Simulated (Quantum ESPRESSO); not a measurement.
## Converging shifted k-point meshes: GaAs (R3m, 2 atoms in the cell)

```xyz
2
Lattice="2.0076 -1.1591 3.2783 0.0000 2.3181 3.2783 -2.0076 -1.1591 3.2783" Properties=species:S:1:pos:R:3 pbc="T T T"
Ga     0.0000     0.0000     0.0500
As     0.0000     0.0000     2.4588
```

Computed with PBEsol, PseudoDojo standard norm-conserving (PBESOL) pseudopotentials (plane waves; Quantum ESPRESSO).

Base settings: ecutwfc = 85 Ry; occupations = smearing; smearing = fd; degauss = 0.00147 Ry; potentials = {Ga: Ga.upf, As: As.upf}; K_POINTS = automatic 5 5 5 0 0 0; conv_thr = 1e-10 Ry; mixing_beta = 0.7.

Only quantities that move along the ladder and can be compared are tabulated.

The count of work is k-points × plane waves × bands × iterations; it is no time. Core times come from one kind of shared machine, to one figure; runs under 30 s give none.

The starting cell has typed, rounded lattice constants, without a prior relaxation at this level. Its lattice was rescaled by up to half a per cent. One atom was moved a little off its site on purpose.

| K_POINTS | free energy less the last step's (meV/atom) | pressure (GPa) | largest difference of a force vector from the last step's (eV/Å) | count of work / last | core time / last (rough) |
|---|---|---|---|---|---|
| automatic 2 2 2 1 1 1 | 75.74 | -0.25 | 0.613 | 0.0035 | – |
| automatic 3 3 3 1 1 1 | 9.32 | -0.55 | 0.108 | 0.010 | – |
| automatic 4 4 4 1 1 1 | 2.09 | -0.55 | 0.011 | 0.018 | – |
| automatic 5 5 5 1 1 1 | 0.80 | -0.54 | 0.010 | 0.033 | – |
| automatic 6 6 6 1 1 1 | 0.42 | -0.53 | 0.011 | 0.049 | 0.05 |
| automatic 8 8 8 1 1 1 | 0.16 | -0.52 | 0.007 | 0.11 | 0.1 |
| automatic 10 10 10 1 1 1 | 0.07 | -0.52 | 0.003 | 0.19 | 0.2 |
| automatic 12 12 12 1 1 1 | 0.03 | -0.52 | 0.001 | 0.32 | 0.2 |
| automatic 14 14 14 1 1 1 | 0.01 | -0.52 | 0.001 | 0.49 | 0.5 |
| automatic 18 18 18 1 1 1 | 0.00 | -0.51 | 0.000 | 1.0 | 1 |

Coarsest K_POINTS that holds the forces within 0.005 eV/Å of the last step, with all finer ones: automatic 10 10 10 1 1 1, at 0.19 of the last step's count of work and about 0.2 of the last step's time; the step before is off by 0.007 eV/Å.

Coarsest K_POINTS that holds the pressure within 0.2 GPa of the last step, with all finer ones: automatic 3 3 3 1 1 1, at 0.010 of the last step's count of work; the step before is off by 0.26 GPa.

Coarsest K_POINTS that holds the free energy within 5 meV/atom of the last step, with all finer ones: automatic 4 4 4 1 1 1, at 0.018 of the last step's count of work; the step before is off by 9.3 meV/atom.
